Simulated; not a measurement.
## BAs, response to strain

Base system: BAs in the zinc blende structure (space group F-43m, No. 216; a = 4.8093 Å). Axes: x, y, z lie along the cube axes.

Strains are applied to the cell and any free atomic positions relax.

The values are results of PBE/PAW, spin-orbit coupling left out, not measurements.

Candidates:
(a) uniaxial strain ε_zz = −0.50 %
(b) uniaxial strain ε_zz = +0.50 %
(c) uniaxial strain ε_zz = +2.00 %

Before the change:

- Band gap = 1.21 eV

Task: Order them by band gap, lowest first.

Result: (c) uniaxial strain ε_zz = +2.00 % (1.08 eV), (a) uniaxial strain ε_zz = −0.50 % (1.13 eV), (b) uniaxial strain ε_zz = +0.50 % (1.18 eV)

No phonon test of stability was made.
